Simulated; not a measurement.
Relaxation of the outer planes of the (110) surface of beta Mo2N in its 1x1 cell (cut with top plane 2 Mo + N, bottom plane 2 Mo + N), outermost plane spacing 1.50 Å in the ideal cut.

These are PBE (plane waves to 420 eV, PAW) values and carry that method's errors.

Slab: 24 atoms, Mo16N8, 10.5 Å thick at the start; k 8x8x1, smearing 0.1 eV, dipole-corrected; all atoms relaxed; symmetry of the start imposed; no spin, no spin-orbit, no U.

| plane | atoms | bulk spacing to the next (Å) | relaxed spacing (Å) | change (%) | rumpling (Å) |
|---|---|---|---|---|---|
| 1 | N + 2 Mo | 1.504 | 1.475 | -1.9 | 0.39 (N outermost) |
| 2 | 2 Mo + N | 1.504 | 1.475 | -1.9 | 0.05 (N outermost) |
